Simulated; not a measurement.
Step 5 of the relaxation of S interstitial in bcc Ta, charge 0: positions (Å) and forces (eV/Å). Level of theory: PBE, PAW (plane waves to 420 eV). 4×4×4 shifted k-points, no spin polarisation. The relaxation began from host sites. No random moves were made, so the site's symmetry is held. Other starts of this defect can end lower.

```
55
Lattice="9.9571 0.0000 0.0000 0.0000 9.9571 0.0000 0.0000 0.0000 9.9571" Properties=species:S:1:pos:R:3:forces:R:3 pbc="T T T"
Ta    -0.0606    -0.0346    -0.0631    0.0517   -0.0125    0.0643
Ta     1.2147     1.7169     1.6595   -0.0818   -0.0431    0.0000
Ta    -0.0606    -0.0346     3.3822    0.0517   -0.0125   -0.0643
Ta     1.5964     1.6941     5.0391    0.0643    0.0125   -0.0517
Ta    -0.0316    -0.0063     6.6381    0.0352    0.0123    0.0000
Ta     1.5964     1.6941     8.2370    0.0643    0.0125    0.0517
Ta    -0.0586     3.4022    -0.0650   -0.0098    0.0283   -0.0002
Ta     1.6694     4.9694     1.6595    0.0495   -0.0626    0.0000
Ta    -0.0586     3.4022     3.3840   -0.0098    0.0283    0.0002
Ta     1.6953     4.9717     4.9605    0.0286   -0.0941   -0.0181
Ta    -0.0019     3.3357     6.6381   -0.0209    0.0102    0.0000
Ta     1.6953     4.9717     8.3157    0.0286   -0.0941    0.0181
Ta     0.0181     6.6449     0.0358    0.0181    0.0941    0.0286
Ta     1.6914     8.3725     1.6595    0.0407   -0.1200    0.0000
Ta     0.0181     6.6449     3.2833    0.0181    0.0941   -0.0286
Ta     1.5945     8.2144     5.0371   -0.0002   -0.0283    0.0098
Ta    -0.0052     6.6066     6.6381    0.0111    0.0411    0.0000
Ta     1.5945     8.2144     8.2390   -0.0002   -0.0283   -0.0098
Ta     3.3190    -0.0574    -0.4448    0.0000    0.0431   -0.0818
Ta     5.4233     1.7169     1.6595    0.0818   -0.0431    0.0000
Ta     3.3190    -0.0574     3.7638    0.0000    0.0431    0.0818
Ta     5.0417     1.6941     5.0391   -0.0643    0.0125   -0.0517
Ta     3.3190    -0.0478     6.6381    0.0000    0.2085    0.0000
Ta     5.0417     1.6941     8.2370   -0.0643    0.0125    0.0517
Ta     3.3190     3.2441     0.0318    0.0000    0.1200    0.0407
Ta     4.9686     4.9694     1.6595   -0.0495   -0.0626    0.0000
Ta     3.3190     3.2441     3.2872    0.0000    0.1200   -0.0407
Ta     4.9428     4.9717     4.9605   -0.0286   -0.0941   -0.0181
Ta     3.3190     3.3180     6.6381    0.0000   -0.0040    0.0000
Ta     4.9428     4.9717     8.3157   -0.0286   -0.0941    0.0181
Ta     3.3190     6.6472     0.0099    0.0000    0.0626    0.0495
Ta     4.9467     8.3725     1.6595   -0.0407   -0.1200    0.0000
Ta     3.3190     6.6472     3.3091    0.0000    0.0626   -0.0495
Ta     5.0435     8.2144     5.0371    0.0002   -0.0283    0.0098
Ta     3.3190     6.5870     6.6381    0.0000   -0.0251    0.0000
Ta     5.0435     8.2144     8.2390    0.0002   -0.0283   -0.0098
Ta     6.6986    -0.0346    -0.0631   -0.0517   -0.0125    0.0643
Ta     8.2976     1.7073     1.6595    0.0000   -0.2085    0.0000
Ta     6.6986    -0.0346     3.3822   -0.0517   -0.0125   -0.0643
Ta     8.2976     1.6658     5.0101    0.0000   -0.0123   -0.0352
Ta     6.6697    -0.0063     6.6381   -0.0352    0.0123    0.0000
Ta     8.2976     1.6658     8.2660    0.0000   -0.0123    0.0352
Ta     6.6966     3.4022    -0.0650    0.0098    0.0283   -0.0002
Ta     8.2976     5.0296     1.6595    0.0000    0.0251    0.0000
Ta     6.6966     3.4022     3.3840    0.0098    0.0283    0.0002
Ta     8.2976     5.0100     4.9837    0.0000   -0.0411   -0.0111
Ta     6.6400     3.3357     6.6381    0.0209    0.0102    0.0000
Ta     8.2976     5.0100     8.2924    0.0000   -0.0411    0.0111
Ta     6.6200     6.6449     0.0358   -0.0181    0.0941    0.0286
Ta     8.2976     8.2987     1.6595    0.0000    0.0040    0.0000
Ta     6.6200     6.6449     3.2833   -0.0181    0.0941   -0.0286
Ta     8.2976     8.2809     4.9805    0.0000   -0.0102    0.0209
Ta     6.6433     6.6066     6.6381   -0.0111    0.0411    0.0000
Ta     8.2976     8.2809     8.2957    0.0000   -0.0102   -0.0209
S      3.3190     0.8298     1.6595    0.0000    0.0000    0.0000
```

The cell's energy here lies 0.018 eV above the relaxed end, reached after 7 steps.
